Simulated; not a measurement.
The starting structures come from a database of crystals and need not be the phases stable at ambient conditions.

By PBEsol, the system below comes out a metal.

Number of open channels a spin (the run has no spin polarisation) at the Fermi level over the two-dimensional zone of Te$_{2}$Pd (P-3m1, not sure to be the ambient phase, 3 atoms a cell, 23.9 Å³ an atom), current along the normal of (110), in fractions of the in-plane reciprocal vectors; no spin-orbit coupling.

All values below come from PBEsol (plane waves, PAW).

```
|666333399995551333|
|338330666655551113|
|115669899555511111|
|135589989555511111|
|585515853855111113|
|866111556885111133|
|863311588688511336|
|833111158865511166|
|531111155835851558|
|111111555598998553|
|111111555599896651|
|331115555666603383|
|633315559999333366|
|333333699999633333|
```
Scale: ten equal steps from 0 (start of '0') to 6 (end of '9'), in the order '0123456789'; x runs from -0.500 to 0.444, y from -0.500 (bottom) to 0.429 (top).

The cell's area is 35.41 Å². Estimate the mean number of channels and the conductance per area of one spin.

Mean 2.88 channels, 1 % of the zone closed; G/A = 3.874 × 10⁻⁵ S × 2.88 / 35.41 Å² = 0.32 × 10¹⁵ S/m².
